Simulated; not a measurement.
Consider this model of liquid or glassy (it is in mid-quench) Si₃₀N₄₀Mo. The frame is taken from the quench, at a set temperature of 2392 K (mean kinetic temperature of the ramp that ends there 2725 K), run with the CHGNet potential and a short-range wall. N atoms were pushed apart under 1.9 Å during the dynamics, to hinder bonds among them. The volume is set by the preparation, not predicted. It is a model cell: composition and starting density were chosen by hand, and all elements were melted together. Formal charges leave 6 electrons over. Levels lie close to the Fermi energy in this frame, and no moments were tried. The stretch lasted under a few ps.

```xyz
71
Lattice="9.3051 0.0000 0.0000 0.0000 9.3051 0.0000 0.0000 0.0000 9.3051" Properties=species:S:1:pos:R:3 pbc="T T T"
Si     8.5714     7.3445     4.7213
Si     0.6788     3.0298     7.7219
Si     4.6509     7.3395     7.9577
Si     5.6318     8.5413     5.3503
Si     5.9235     5.7542     0.9856
Si     8.9997     7.1673     8.4207
Si     7.7300     0.8364     4.0464
Si     3.8897     3.8291     7.1110
Si     3.8763     3.9250     4.4144
Si     3.7236     3.2271     1.6529
Si     2.0685     5.9198     7.3712
Si     2.3876     8.1829     0.1339
Si     2.4175     0.0511     2.1945
Si     1.6475     3.7863     2.5023
Si     6.3897     5.7948     4.1609
Si     2.3532     7.8988     4.9103
Si     8.4911     8.6355     1.7280
Si     1.4456     1.4423     0.4972
Si     7.2176     3.1171     6.8264
Si     0.4565     0.0507     6.8143
Si     8.0137     0.7447     9.0241
Si     5.3355     0.5584     1.3955
Si     4.8226     1.5007     3.6828
Si     8.6131     2.5271     5.1307
Si     6.6499     3.7779     2.9341
Si     4.2496     0.6073     8.2126
Si     4.3341     7.8115     2.8052
Si     8.2822     6.0058     1.8652
Si     6.7607     5.8303     7.2007
Si     1.8670     1.6324     4.7711
N      0.5489     7.6689     5.8136
N      8.6203     7.2145     0.9653
N      3.4231     4.7929     5.7947
N      4.5674     2.3011     7.6409
N      7.1350     0.3274     1.0893
N      1.8069     0.0893     4.1036
N      7.1344     4.7043     1.4144
N      5.6137     4.2757     4.1347
N      6.0461     4.4335     6.7358
N      8.7376     3.4111     6.5193
N      8.3821     8.6511     3.4275
N      3.8024     7.3294     4.3728
N      0.0917     2.0851     9.1743
N      1.3368     1.6225     6.4326
N      8.6837     8.8540     8.1023
N      6.1442     6.5039     8.6345
N      1.6541     7.0377     8.4870
N      0.5471     4.8456     1.5127
N      1.1619     2.9998     4.1299
N      6.5835     6.9047     5.6011
N      0.6546     0.1405     1.3112
N      4.9647     8.7581     7.0262
N      8.4362     0.7637     5.5441
N      7.9479     6.0509     3.8554
N      2.1903     2.5446     1.5886
N      5.1865     2.3629     2.3782
N      3.7205     2.2988     4.7713
N      7.6699     2.5756     3.7161
N      2.3157     0.2799     8.5602
N      5.9425     6.9539     2.7963
N      8.3078     5.9718     7.7803
N      4.1052     0.5048     2.4518
N      3.2166     4.5574     2.7748
N      6.0638     0.4010     3.9862
N      4.8616     4.5078     0.2915
N      4.7649     8.8525     0.1126
N      3.6063     6.3757     6.8249
N      2.8587     7.7513     1.6283
N      2.2567     3.9199     8.1653
N      7.0987     2.1949     8.2573
Mo     5.6430     2.9973     8.9799
```

Computed with PBE, scalar-relativistic without spin-orbit coupling (plane waves to 420 eV, PAW). Sampling: the zone centre alone; Fermi-Dirac width 0.1 eV; no spin polarisation. One k-point is coarse where levels lie close to the Fermi energy, as here: forces can move by some tenths of an eV/Å on a denser mesh.

Question: What static pressure (without the ions' kinetic part) does the frame have on this sampling and cutoff?

Answer: 73.6 kbar

Question: Give the DFT forces beside those of the CHGNet potential, and the mean absolute difference of the components.

Answer: 
```
atom     Fx     Fy     Fz  Fx CHGNet  Fy CHGNet  Fz CHGNet
----  -----  -----  -----  ---------  ---------  ---------
Si1   -1.46   1.98  -0.76      -1.30       1.83      -0.55
Si2    2.65  -0.97  -0.60       2.22      -1.12      -0.18
Si3    0.27  -0.73   1.58       0.95      -0.34       0.33
Si4   -1.08  -2.08   2.12      -1.29      -1.50       1.02
Si5   -3.03   1.79  -2.54      -1.91       1.69      -1.62
Si6    3.64   2.40   4.15       3.02       2.37       3.39
Si7   -0.79  -3.11  -1.71      -0.45      -2.13      -0.88
Si8   -1.28  -0.55   1.41      -1.19       0.44       1.04
Si9   -0.79   3.55  -1.71      -0.12       2.64      -1.41
Si10   3.82   2.30  -1.37       2.58       2.64      -0.57
Si11   0.59  -3.26   0.22       1.04      -3.79       0.08
Si12   0.53  -2.37  -2.18      -0.30      -0.91      -0.80
Si13  -3.07  -0.62   3.61      -2.55      -0.63       2.13
Si14  -6.78   5.17   2.78      -4.14       3.72       2.58
Si15  -3.89   3.78   1.75      -3.14       2.35       0.95
Si16  -2.68   1.56   1.59      -2.59       1.00       0.74
Si17  -0.49   2.85   2.19       0.37       2.76       2.10
Si18   0.34  -1.65  -0.71       0.47      -1.07      -0.31
Si19  -5.46  -0.22   1.26      -5.35       0.64       1.65
Si20  -0.59   1.52  -3.15      -0.73       1.22      -2.66
Si21  -0.22   6.25  -1.03       0.24       5.08      -0.77
Si22   4.40   1.80  -6.02       3.24       0.44      -2.72
Si23  -2.45  -0.53   4.14      -1.78      -1.27       3.21
Si24   5.25   0.74  -0.91       4.57      -0.64      -2.15
Si25   0.40  -4.92  -2.85       0.06      -2.85      -1.83
Si26  -1.21   1.44  -1.81      -1.07       0.21      -1.95
Si27  -0.54  -2.39  -0.91       0.07      -1.13      -0.62
Si28   5.13  -9.44   4.50       2.62      -7.70       4.49
Si29   1.92   2.38   0.66       1.24       1.83      -0.16
Si30   1.71   2.16   1.89       1.59       1.55       1.11
N31    2.10   0.34   0.08       2.32       0.52       0.17
N32    0.21   2.10  -4.21       0.52       1.82      -4.48
N33   -0.53  -1.96  -1.22      -0.51      -0.69       0.24
N34   -3.13  -2.40  -1.90      -2.21      -2.02      -1.17
N35    0.46  -0.57   1.67      -0.34      -0.25       1.45
N36    2.24  -1.40  -2.52       1.65      -0.87      -1.76
N37    0.95  -1.29   2.93       0.88      -0.90       2.63
N38    0.52   2.26   0.17      -0.25       1.55      -0.10
N39   -0.84  -3.21   0.70      -0.68      -3.32       0.74
N40    4.57   2.96   1.17       3.98       2.23       0.91
N41    0.15  -0.97   0.46       0.01      -0.56       0.05
N42    2.00   1.24  -1.12       1.65       1.34      -0.54
N43   -1.53   1.69  -3.72      -1.85       1.44      -3.27
N44   -0.34  -1.31   1.55      -0.37      -1.14       1.69
N45    0.96  -0.85  -1.80       0.84      -1.10      -1.34
N46   -3.80   1.68   1.58      -3.20       1.85       1.38
N47   -5.07   0.31   0.83      -3.36       0.22       0.94
N48   -0.68   0.07   2.89      -0.82       0.44       2.17
N49   -1.90   0.27  -0.86      -2.06       0.63      -0.98
N50   -0.49   1.97   0.33      -0.31       1.44       0.51
N51    2.21  -0.68   0.96       2.48      -0.69       1.42
N52    1.06   1.82  -3.63       0.35       1.04      -2.19
N53   -0.02   1.49   1.20       0.02       1.72       1.34
N54    5.26  -2.21  -4.02       5.46      -2.56      -4.10
N55    1.79  -3.30  -2.49       1.34      -3.11      -2.15
N56    4.12   5.68  -3.18       3.44       4.53      -4.32
N57    0.05  -3.36  -1.02       0.03      -2.28      -0.39
N58   -0.23  -0.37  -1.27      -0.13      -0.09      -0.75
N59    1.67   4.10  -0.20       1.45       3.02      -0.03
N60   -2.95  -0.56  -3.52      -3.09      -0.82      -2.76
N61   -0.35  -4.26  -3.26       0.13      -3.38      -2.60
N62   -3.55  -4.92   3.62      -3.28      -4.38       2.59
N63    0.94  -2.69   0.86       0.44      -2.24       0.54
N64   -1.15  -1.75   3.39      -0.84      -1.14       2.42
N65   -2.44   2.16   2.76      -2.65       1.59       2.60
N66   -0.01  -0.12   0.25      -0.41       0.12      -0.06
N67    1.34   1.69   2.64       0.91       1.04       1.57
N68    1.29  -0.33   4.38       1.02      -0.37       3.09
N69   -0.87   1.59  -2.56      -1.05       1.62      -2.50
N70    3.00  -2.87  -0.71       3.44      -2.90      -0.59
Mo71  -1.85  -0.90   3.19      -1.31      -0.65       2.01
```
(forces in eV/Å)
Mean absolute difference 0.556 eV/Å against an r.m.s. DFT component of 2.52 eV/Å.
